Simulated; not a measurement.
Base system: MgTe in the wurtzite structure (space group P6_3mc, No. 186; a = 4.561 Å, c = 7.413 Å). Axes: x lies along a and z along c of the hexagonal cell.

Structures relaxed with PBEsol (plane waves to 420 eV, PAW, scalar-relativistic without spin-orbit coupling).

Base:

Simulated powder pattern, Cu Kα1, λ = 1.54056 Å (kinematic, ideal powder, no thermal factors, no anomalous dispersion; the 8 strongest lines at most, above 2 %, up to 2θ = 90°):

```
2θ (°)  I/Imax (%)    hkl
------  ----------  -----
22.49           45  (100)
23.99           37  (002)
25.53          100  (101)
33.12           24  (102)
39.48           41  (110)
43.15           43  (103)
46.73           36  (112)
47.61           18  (201)
```

After one change:

Simulated powder pattern, Cu Kα1, λ = 1.54056 Å (kinematic, ideal powder, no thermal factors, no anomalous dispersion; the 8 strongest lines at most, above 2 %, up to 2θ = 90°):

| 2θ (°) | I/Imax (%) |
|---|---|
| 22.56 | 45 |
| 23.93 | 37 |
| 25.58 | 100 |
| 33.12 | 24 |
| 39.60 | 41 |
| 43.10 | 44 |
| 46.80 | 36 |
| 47.74 | 18 |

What was done to the base?
A. strain tensor (xx, yy, zz, yz, xz, xy) = (−1.81, +1.97, +0.90, +0.72, −1.83, −1.94) %
B. isotropic strain −4.99 %
C. biaxial strain −0.29 %, plane normal [001], relaxed out of plane
D. biaxial strain +3.68 %, plane normal [001], relaxed out of plane

C, biaxial strain −0.29 %, plane normal [001], relaxed out of plane. Its volume per atom is 33.28 Å³ against 33.39 Å³, and its space group is P6_3mc (No. 186).

No phonon test of stability was made.

The program is a code for electronic structure.
